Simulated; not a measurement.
A geometry from early in the relaxation of the (111)B surface of 3C silicon carbide, C-terminated, OH on every top atom (bottom of the slab: 1 H on 1 bottom site).

Host crystal: 3C silicon carbide, with a band gap (PBE, scalar-relativistic without spin-orbit coupling).

```yaml
crystal:
  lattice:
    - [3.09713, 0.00000, 0.00000]
    - [-1.54856, 2.68219, 0.00000]
    - [0.00000, 0.00000, 28.00000]
  atoms:
    - { symbol: Si, position: [0.66666, 0.33333, 0.34395] }
    - { symbol: C, position: [0.33333, 0.66667, 0.36653] }
    - { symbol: Si, position: [0.33333, 0.66667, 0.43427] }
    - { symbol: C, position: [0.00000, 0.00000, 0.45685] }
    - { symbol: Si, position: [0.00000, 0.00000, 0.52458] }
    - { symbol: C, position: [0.66666, 0.33333, 0.54716] }
    - { symbol: Si, position: [0.66666, 0.33333, 0.61490] }
    - { symbol: C, position: [0.33333, 0.66667, 0.63747] }
    - { symbol: H, position: [0.66666, 0.33333, 0.29110] }
    - { symbol: O, position: [0.33333, 0.66667, 0.68819] }
    - { symbol: H, position: [0.58518, 0.66667, 0.70890] }
```

Slab: 11 atoms, 11.7 Å thick at the start with caps and adatoms (thin: gaps and levels are the slab's own); k 10x10x1, smearing 0.025 eV, dipole-corrected; one frame; no symmetry held; no spin, no spin-orbit, no U.

### Question
Which of the free atoms feel forces over three tenths of the largest in PBE, and what are they? Held atoms (counted from 1): 1, 2.

### Answer


```
atom  Fx (eV/Å)     Fy     Fz
----  ---------  -----  -----
O10       -1.79  -0.04   2.15
H11        0.73   0.04  -1.22
C8         1.03   0.02  -0.49
```
